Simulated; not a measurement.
Starting geometry of a relaxation of a model of amorphous C₁₉₂, as a relaxation without the moments of this run left it. It is a model cell: composition and starting density were chosen by hand, and all elements were melted together.

```
CELL_PARAMETERS angstrom
     12.09286     0.42978     0.03439
      0.42978    11.73922     0.43826
      0.03439     0.43826    12.11751
ATOMIC_POSITIONS crystal
  C  0.07938 0.24590 0.26407
  C  0.29082 0.02877 0.44278
  C  0.73486 0.28395 0.32337
  C  0.77988 0.79348 0.33208
  C  0.87105 0.11460 0.96566
  C  0.01305 0.60757 0.09090
  C  0.90407 0.11186 0.23763
  C  0.09920 0.89106 0.11987
  C  0.48119 0.97027 0.04202
  C  0.79207 0.81608 0.09612
  C  0.60588 0.04558 0.62852
  C  0.28962 0.98865 0.00244
  C  0.88367 0.60368 0.68982
  C  0.53229 0.41164 0.74269
  C  0.46965 0.40663 0.29408
  C  0.26851 0.04756 0.10134
  C  0.75058 0.16988 0.72533
  C  0.06423 0.36799 0.25522
  C  0.87276 0.82403 0.69995
  C  0.40078 0.97413 0.96074
  C  0.62797 0.48450 0.69149
  C  0.30355 0.33005 0.33613
  C  0.77254 0.46672 0.95435
  C  0.17672 0.99603 0.75318
  C  0.03772 0.45587 0.33898
  C  0.10377 0.55086 0.16848
  C  0.93916 0.46695 0.85056
  C  0.96508 0.14246 0.88639
  C  0.15799 0.20930 0.95547
  C  0.57187 0.44193 0.33463
  C  0.92428 0.24723 0.79670
  C  0.32990 0.64817 0.73315
  C  0.31704 0.74554 0.45072
  C  0.52744 0.97381 0.67483
  C  0.14277 0.26195 0.06166
  C  0.30591 0.73679 0.33851
  C  0.13670 0.87394 0.61376
  C  0.06049 0.05868 0.72987
  C  0.08088 0.00258 0.15629
  C  0.25066 0.36597 0.62690
  C  0.11549 0.72267 0.87854
  C  0.86005 0.86606 0.81111
  C  0.91881 0.36166 0.77518
  C  0.57528 0.78471 0.63269
  C  0.64011 0.16441 0.95253
  C  0.68619 0.06422 0.91110
  C  0.38643 0.73750 0.80064
  C  0.22928 0.31019 0.43044
  C  0.58690 0.77095 0.88241
  C  0.68092 0.77895 0.81353
  C  0.95285 0.94366 0.54405
  C  0.53993 0.92045 0.32713
  C  0.53759 0.51479 0.51164
  C  0.32883 0.40027 0.94323
  C  0.14604 0.23281 0.46177
  C  0.14210 0.63493 0.35098
  C  0.91929 0.55233 0.04631
  C  0.87988 0.10533 0.35952
  C  0.82858 0.60217 0.10693
  C  0.44370 0.24251 0.89514
  C  0.15703 0.08033 0.14467
  C  0.75203 0.90545 0.16970
  C  0.94664 0.06368 0.78516
  C  0.59924 0.68581 0.56631
  C  0.69883 0.46829 0.04502
  C  0.81801 0.71180 0.15405
  C  0.73243 0.54466 0.11979
  C  0.13642 0.86776 0.01341
  C  0.74632 0.81172 0.98487
  C  0.36168 0.43808 0.47202
  C  0.01910 0.73066 0.07491
  C  0.84787 0.55397 0.79593
  C  0.10676 0.42553 0.16079
  C  0.67518 0.79712 0.69739
  C  0.84042 0.18494 0.16697
  C  0.89666 0.16109 0.59022
  C  0.07079 0.18738 0.38056
  C  0.35871 0.53019 0.74427
  C  0.23895 0.24234 0.87023
  C  0.22271 0.69109 0.28815
  C  0.54153 0.56233 0.12504
  C  0.03737 0.85264 0.57061
  C  0.77752 0.80666 0.87593
  C  0.67330 0.07481 0.72044
  C  0.38007 0.70216 0.17159
  C  0.81626 0.16934 0.05241
  C  0.21258 0.59473 0.12742
  C  0.20220 0.25941 0.65750
  C  0.42940 0.93494 0.85189
  C  0.40304 0.82143 0.45495
  C  0.35934 0.07295 0.16582
  C  0.78029 0.84574 0.52149
  C  0.49282 0.87645 0.61901
  C  0.58480 0.90388 0.04935
  C  0.58020 0.44846 0.07948
  C  0.33290 0.42868 0.69171
  C  0.85846 0.91866 0.48118
  C  0.13757 0.11575 0.79588
  C  0.44640 0.38301 0.65471
  C  0.80518 0.04053 0.91420
  C  0.01719 0.82108 0.15758
  C  0.82922 0.89701 0.27642
  C  0.87351 0.97582 0.83352
  C  0.25099 0.69576 0.64681
  C  0.72896 0.38837 0.66267
  C  0.63969 0.59196 0.18102
  C  0.63527 0.71387 0.45797
  C  0.26742 0.37923 0.51328
  C  0.70236 0.81459 0.43211
  C  0.08359 0.76867 0.98287
  C  0.85950 0.40460 0.66166
  C  0.60495 0.12385 0.52533
  C  0.14935 0.64464 0.46995
  C  0.62354 0.81652 0.98489
  C  0.39736 0.89098 0.55018
  C  0.55058 0.97918 0.21915
  C  0.18542 0.78034 0.68624
  C  0.44978 0.44814 0.54218
  C  0.52567 0.97309 0.79377
  C  0.70467 0.01694 0.39209
  C  0.92571 0.71373 0.66683
  C  0.09041 0.08622 0.60694
  C  0.58925 0.56655 0.59616
  C  0.23804 0.43919 0.00601
  C  0.04662 0.63127 0.52997
  C  0.89037 0.47182 0.97103
  C  0.80585 0.34823 0.57109
  C  0.41161 0.48118 0.93394
  C  0.26841 0.54341 0.04342
  C  0.44106 0.62337 0.09699
  C  0.36036 0.26405 0.25284
  C  0.74555 0.25373 0.20988
  C  0.98420 0.07196 0.53939
  C  0.54010 0.59250 0.82290
  C  0.35144 0.85648 0.81246
  C  0.18904 0.98578 0.62491
  C  0.14189 0.20091 0.57692
  C  0.37320 0.41705 0.35975
  C  0.47344 0.27050 0.61612
  C  0.90351 0.51747 0.61818
  C  0.26415 0.67283 0.18175
  C  0.55726 0.34156 0.13058
  C  0.62070 0.63845 0.37601
  C  0.83070 0.23974 0.52289
  C  0.45736 0.83585 0.34765
  C  0.20420 0.21142 0.76786
  C  0.98029 0.53157 0.52684
  C  0.66258 0.37015 0.34381
  C  0.29735 0.97207 0.54809
  C  0.12173 0.19861 0.16431
  C  0.77097 0.70575 0.26526
  C  0.30481 0.08730 0.35447
  C  0.59473 0.30243 0.78737
  C  0.63337 0.92515 0.39417
  C  0.67258 0.64722 0.27159
  C  0.70075 0.20330 0.03849
  C  0.97497 0.00984 0.20858
  C  0.64201 0.93734 0.15059
  C  0.56467 0.54279 0.40077
  C  0.53638 0.21515 0.55522
  C  0.66101 0.26445 0.13056
  C  0.87829 0.16402 0.71564
  C  0.17025 0.79303 0.80376
  C  0.39885 0.76534 0.27108
  C  0.37888 0.56615 0.01427
  C  0.75095 0.52870 0.84526
  C  0.46164 0.32983 0.21219
  C  0.34129 0.14625 0.25886
  C  0.68786 0.11774 0.44126
  C  0.08241 0.56012 0.29337
  C  0.82476 0.98538 0.37203
  C  0.00587 0.72793 0.58600
  C  0.64627 0.54895 0.79320
  C  0.76963 0.82673 0.63839
  C  0.15806 0.37795 0.06909
  C  0.78462 0.19625 0.41337
  C  0.46032 0.01481 0.14602
  C  0.98892 0.45609 0.44150
  C  0.55305 0.23448 0.88347
  C  0.34137 0.29356 0.89451
  C  0.22575 0.89604 0.83222
  C  0.24204 0.68918 0.52247
  C  0.69444 0.28051 0.73084
  C  0.62728 0.02807 0.81743
  C  0.94229 0.89712 0.22345
  C  0.98904 0.11761 0.41920
  C  0.49776 0.70396 0.84065
  C  0.08865 0.13606 0.90678
  C  0.46316 0.49971 0.81580
  C  0.04155 0.52434 0.84471
  C  0.08105 0.61606 0.85341
  C  0.21072 0.92646 0.94931
```

Method: PBE-D3(BJ), scalar-relativistic without spin-orbit coupling (plane waves to 420 eV, PAW). Sampling: one k-point at (1/4, 1/4, 1/4); Fermi-Dirac width 0.01 eV; collinear spin, started from moments on atoms (at the end a net moment of 0.0 μB, with unpaired spins of both signs, a broken-symmetry state; no other order was tried). One k-point is coarse where levels lie close to the Fermi energy, as here: forces can move by some tenths of an eV/Å on a denser mesh. The cell may change its volume and shape.

Bonds are counted up to C-C 1.78 Å.

What does the relaxation do?

The energy falls by 0 meV/atom in 6 steps, and the largest force component goes from 0.23 to 0.019 eV/Å. The calculation finished and met its thresholds. The volume changes by +0.0 %, to 1715.8 Å³ (the energy change holds a step of up to some meV/atom where a fresh plane-wave basis is taken at the new cell). Stress components of up to 0.0 GPa stay. Mean coordination at one set of cut-offs (metal atoms count anions alone where O, N, F or Cl are present): C 3.07 to 3.07.

How do the atoms move (Å, apart from the cell's own change and a common shift)?


| atom | dx | dy | dz |
|---|---|---|---|
| C178 | 0.07 | -0.02 | 0.02 |
| C59 | -0.01 | -0.03 | 0.01 |
| C127 | -0.03 | 0.00 | 0.00 |
| C57 | -0.01 | -0.02 | 0.02 |
| C147 | 0.02 | 0.00 | 0.01 |
| C71 | 0.02 | 0.00 | -0.01 |
| C65 | -0.01 | 0.00 | -0.02 |
| C10 | 0.00 | -0.02 | 0.01 |
| C66 | 0.00 | -0.02 | 0.01 |
| C140 | 0.02 | -0.01 | 0.00 |
| C144 | -0.02 | 0.01 | 0.00 |
| C160 | -0.01 | -0.01 | -0.01 |
| C139 | -0.01 | 0.00 | -0.01 |
| C25 | 0.02 | 0.01 | 0.00 |
| C101 | 0.00 | 0.00 | -0.02 |
| C170 | 0.02 | 0.00 | 0.00 |
| C110 | 0.02 | 0.00 | 0.00 |
| C67 | -0.01 | 0.00 | -0.01 |
| C6 | 0.01 | -0.01 | -0.01 |
| C62 | 0.00 | -0.01 | 0.01 |
| C153 | 0.01 | 0.01 | 0.01 |
| C26 | 0.01 | 0.00 | 0.00 |
| C176 | -0.01 | 0.00 | 0.00 |
| C3 | -0.01 | 0.00 | 0.00 |
| C125 | 0.00 | 0.01 | -0.01 |
| C112 | -0.01 | -0.01 | -0.01 |
| C159 | -0.01 | 0.01 | 0.00 |
| C132 | -0.01 | 0.00 | 0.00 |
| C53 | -0.01 | 0.01 | 0.00 |
| C41 | 0.01 | 0.00 | 0.00 |
| C17 | 0.00 | -0.01 | 0.01 |
| C73 | 0.01 | 0.00 | 0.00 |
| C95 | -0.01 | 0.00 | -0.01 |
| C56 | 0.00 | 0.01 | 0.00 |
| C169 | -0.01 | -0.01 | -0.01 |
| C69 | 0.00 | -0.01 | 0.00 |
| C23 | -0.01 | 0.00 | -0.01 |
| C76 | -0.01 | 0.01 | 0.00 |
| C8 | 0.00 | 0.01 | -0.01 |
| C151 | 0.00 | -0.01 | 0.01 |
| C120 | 0.00 | 0.00 | -0.01 |
| C113 | 0.00 | 0.01 | 0.00 |
| C183 | 0.00 | 0.00 | 0.01 |
| C133 | -0.01 | 0.01 | 0.00 |
| C68 | 0.00 | 0.01 | -0.01 |
| C30 | -0.01 | 0.01 | 0.00 |
| C51 | 0.00 | 0.01 | 0.01 |
| C13 | 0.01 | 0.00 | 0.00 |
| C96 | 0.00 | 0.00 | -0.01 |
| C126 | -0.01 | 0.00 | 0.00 |
| C158 | 0.00 | -0.01 | 0.00 |
| C80 | 0.01 | 0.01 | 0.00 |
| C4 | 0.01 | -0.01 | 0.00 |
| C141 | 0.00 | 0.01 | 0.00 |
| C130 | 0.00 | 0.01 | 0.00 |
| C148 | -0.01 | 0.01 | 0.00 |
| C75 | -0.01 | 0.00 | 0.00 |
| C161 | -0.01 | 0.00 | 0.00 |
| C138 | -0.01 | 0.00 | 0.00 |
| C111 | -0.01 | 0.00 | -0.01 |
| C15 | -0.01 | 0.01 | 0.00 |
| C102 | 0.01 | -0.01 | 0.00 |
| C85 | 0.00 | 0.01 | -0.01 |
| C123 | -0.01 | 0.00 | 0.00 |
| C154 | 0.00 | -0.01 | 0.00 |
| C100 | 0.00 | 0.00 | 0.01 |
| C166 | 0.00 | 0.00 | -0.01 |
| C121 | 0.01 | 0.00 | 0.00 |
| C186 | 0.00 | 0.01 | 0.00 |
| C94 | 0.00 | -0.01 | 0.00 |
| C122 | 0.00 | 0.01 | 0.00 |
| C98 | 0.00 | 0.01 | 0.00 |
| C191 | 0.01 | 0.00 | 0.00 |
| C175 | 0.01 | 0.00 | 0.00 |
| C187 | 0.00 | 0.00 | -0.01 |
| C116 | 0.00 | -0.01 | 0.00 |
| C97 | 0.00 | 0.00 | 0.01 |
| C49 | 0.01 | 0.00 | 0.00 |
| C82 | 0.00 | 0.01 | 0.00 |
| C114 | 0.00 | -0.01 | 0.00 |
| C188 | 0.00 | 0.01 | 0.00 |
| C142 | -0.01 | 0.00 | 0.00 |
| C72 | 0.00 | 0.01 | 0.00 |
| C172 | 0.00 | 0.01 | 0.00 |
| C117 | 0.00 | 0.00 | 0.00 |
| C18 | 0.01 | 0.00 | 0.00 |
| C173 | 0.00 | 0.00 | -0.01 |
| C21 | -0.01 | 0.00 | 0.00 |
| C118 | -0.01 | 0.00 | 0.00 |
| C83 | 0.00 | -0.01 | 0.00 |
| C162 | 0.00 | 0.00 | 0.01 |
| C190 | 0.00 | 0.00 | 0.01 |
| C105 | -0.01 | 0.00 | 0.00 |
| C46 | 0.00 | 0.00 | 0.00 |
| C43 | -0.01 | 0.00 | 0.00 |
| C165 | 0.00 | 0.00 | 0.00 |
| C48 | 0.00 | -0.01 | 0.00 |
| C106 | -0.01 | 0.00 | 0.00 |
| C103 | 0.00 | 0.00 | 0.01 |
| C81 | 0.00 | 0.00 | 0.00 |
| C163 | 0.00 | 0.00 | 0.00 |
| C180 | 0.00 | 0.00 | 0.01 |
| C87 | 0.01 | 0.00 | 0.00 |
| C185 | 0.00 | 0.00 | -0.01 |
| C136 | 0.00 | 0.01 | 0.00 |
| C99 | 0.00 | 0.00 | 0.00 |
| C45 | 0.00 | 0.00 | 0.00 |
| C33 | 0.00 | 0.01 | 0.00 |
| C31 | 0.00 | 0.00 | 0.00 |
| C50 | 0.00 | 0.00 | 0.00 |
| C86 | 0.00 | 0.00 | 0.00 |
| C143 | 0.00 | 0.00 | 0.00 |
| C37 | 0.00 | 0.01 | 0.00 |
| C27 | 0.00 | 0.00 | 0.00 |
| C28 | 0.00 | 0.00 | 0.01 |
| C70 | 0.00 | 0.00 | 0.00 |
| C108 | 0.00 | -0.01 | 0.00 |
| C104 | 0.00 | 0.00 | 0.00 |
| C5 | 0.00 | 0.00 | 0.01 |
| C192 | 0.00 | 0.00 | 0.00 |
| C36 | 0.00 | 0.00 | 0.00 |
| C38 | 0.00 | 0.00 | 0.00 |
| C7 | 0.00 | 0.00 | 0.00 |
| C52 | 0.00 | -0.01 | 0.00 |
| C42 | 0.00 | 0.00 | 0.00 |
| C47 | 0.00 | 0.00 | 0.00 |
| C93 | 0.00 | 0.00 | 0.00 |
| C181 | 0.00 | 0.00 | 0.00 |
| C135 | 0.00 | 0.00 | 0.00 |
| C124 | 0.00 | 0.00 | 0.00 |
| C39 | 0.00 | 0.00 | 0.00 |
| C164 | 0.00 | 0.00 | 0.00 |
| C63 | 0.00 | 0.00 | 0.00 |
| C35 | 0.00 | 0.00 | 0.00 |
| C89 | 0.00 | 0.00 | 0.00 |
| C92 | 0.00 | 0.00 | 0.00 |
| C179 | 0.00 | 0.00 | 0.00 |
| C55 | 0.00 | 0.00 | 0.00 |
| C184 | 0.00 | 0.00 | 0.00 |
| C58 | 0.00 | 0.00 | 0.00 |
| C149 | 0.00 | 0.00 | 0.00 |
| C29 | 0.00 | 0.00 | 0.00 |
| C167 | 0.00 | 0.00 | 0.00 |
| C146 | 0.00 | 0.00 | 0.00 |
| C109 | 0.00 | 0.00 | 0.00 |
| C84 | 0.00 | 0.00 | 0.00 |
| C54 | 0.00 | 0.00 | 0.00 |
| C74 | 0.00 | 0.00 | 0.00 |
| C19 | 0.00 | 0.00 | 0.00 |
| C9 | 0.00 | 0.00 | 0.00 |
| C24 | 0.00 | 0.00 | 0.00 |
| C129 | 0.00 | 0.00 | 0.00 |
| C131 | 0.00 | 0.00 | 0.00 |
| C34 | 0.00 | 0.00 | 0.00 |
| C115 | 0.00 | 0.00 | 0.00 |
| C90 | 0.00 | 0.00 | 0.00 |
| C182 | 0.00 | 0.00 | 0.00 |
| C137 | 0.00 | 0.00 | 0.00 |
| C119 | 0.00 | 0.00 | 0.00 |
| C150 | 0.00 | 0.00 | 0.00 |
| C2 | 0.00 | 0.00 | 0.00 |
| C60 | 0.00 | 0.00 | 0.00 |
| C79 | 0.00 | 0.00 | 0.00 |
| C44 | 0.00 | 0.00 | 0.00 |
| C174 | 0.00 | 0.00 | 0.00 |
| C155 | 0.00 | 0.00 | 0.00 |
| C156 | 0.00 | 0.00 | 0.00 |
| C88 | 0.00 | 0.00 | 0.00 |
| C77 | 0.00 | 0.00 | 0.00 |
| C152 | 0.00 | 0.00 | 0.00 |
| C14 | 0.00 | 0.00 | 0.00 |
| C32 | 0.00 | 0.00 | 0.00 |
| C177 | 0.00 | 0.00 | 0.00 |
| C20 | 0.00 | 0.00 | 0.00 |
| C12 | 0.00 | 0.00 | 0.00 |
| C168 | 0.00 | 0.00 | 0.00 |
| C40 | 0.00 | 0.00 | 0.00 |
| C189 | 0.00 | 0.00 | 0.00 |
| C64 | 0.00 | 0.00 | 0.00 |
| C128 | 0.00 | 0.00 | 0.00 |
| C107 | 0.00 | 0.00 | 0.00 |
| C171 | 0.00 | 0.00 | 0.00 |
| C11 | 0.00 | 0.00 | 0.00 |
| C134 | 0.00 | 0.00 | 0.00 |
| C157 | 0.00 | 0.00 | 0.00 |
| C78 | 0.00 | 0.00 | 0.00 |
| C1 | 0.00 | 0.00 | 0.00 |
| C91 | 0.00 | 0.00 | 0.00 |
| C22 | 0.00 | 0.00 | 0.00 |
| C145 | 0.00 | 0.00 | 0.00 |
| C61 | 0.00 | 0.00 | 0.00 |
| C16 | 0.00 | 0.00 | 0.00 |
